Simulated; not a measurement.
The band gap in a series of structures.

Cell A: S (Fddd), 32 atoms in the cell, k-point mesh 4×4×4 on the run's own vectors.
```
S
1.0
    5.16054     6.34619     0.00000
    5.16054    -6.34619     0.00000
   -5.16054     0.00000   -12.18749
S
32
Cartesian
  2.77671   4.18520  -4.28449
  2.38382   2.16098  -4.28449
  2.77671   2.16098  -7.90300
  2.38382   4.18520  -7.90300
  4.96409  -1.01211  -1.80926
  5.35698   1.01211  -1.80926
 -0.19644   1.01211 -10.37823
  0.19644  -1.01211 -10.37823
  4.33525   4.56738  -2.98153
  0.82528   1.77881  -2.98153
  4.33525   1.77881  -9.20596
  0.82528   4.56738  -9.20596
  3.40555  -1.39429  -3.11222
  6.91552   1.39429  -3.11222
 -1.75498   1.39429  -9.07527
  1.75498  -1.39429  -9.07527
  8.69217  -1.14498  -1.18776
  1.62890   1.14498  -1.18776
  3.53163   1.14498 -10.99973
 -3.53163  -1.14498 -10.99973
  4.20917  -2.02812  -4.90598
  6.11190   2.02812  -4.90598
 -0.95137   2.02812  -7.28150
  0.95137  -2.02812  -7.28150
 -1.64812   3.61847 -12.04926
  1.64812  -3.61847 -12.04926
  3.51242  -3.61847  -0.13823
  6.80865   3.61847  -0.13823
  4.22839  -0.44537  -6.23197
  6.09269   0.44537  -6.23197
 -0.93215   0.44537  -5.95552
  0.93215  -0.44537  -5.95552
```

Cell B: S (diamond, Fd-3m), 2 atoms in the cell; this is a structure built by hand that this text hasn't matched to a measured one, k-point mesh 12×12×12 on the run's own vectors.
```
CELL_PARAMETERS angstrom
      0.00000     2.85449     2.85449
      2.85449     0.00000     2.85449
      2.85449     2.85449     0.00000
ATOMIC_POSITIONS crystal
  S  0.25000 0.25000 0.25000
  S  0.00000 0.00000 0.00000
```

Plane-wave PAW calculations with the program, its default PAW set, cutoff 500 eV. The structures are at rest with PBE+D3(BJ); other levels are single points on them. Neutral cells; Fermi-Dirac smearing of at most 0.05 eV in the solids, energies taken to zero width. The lattices are those relaxed with PBE+D3(BJ), so at other levels the solids can be strained. Larger cells are relaxed from a start prepared with the learned potential CHGNet, on a coarser mesh till forces fall under 0.03 eV/Å, which some starts already meet. Cells are local rest points, mostly with their start's symmetry. A dispersion term ran beside these levels; it doesn't touch the electrons. Gaps are highest filled to lowest empty Kohn-Sham level on the run's k-point mesh, states of defects and surfaces included; edges off the mesh make the true gap smaller, and under 0.08 eV counts as none; a gap is called direct where the least direct separation is within 0.02 eV of it.

Problem. Predict the band gap (eV) of each cell with r2SCAN.

Solution. 
```
cell  r2SCAN
----  ------
A       2.18
B       none
```

With r2SCAN the value of A exceeds that of B by 2.18 eV.
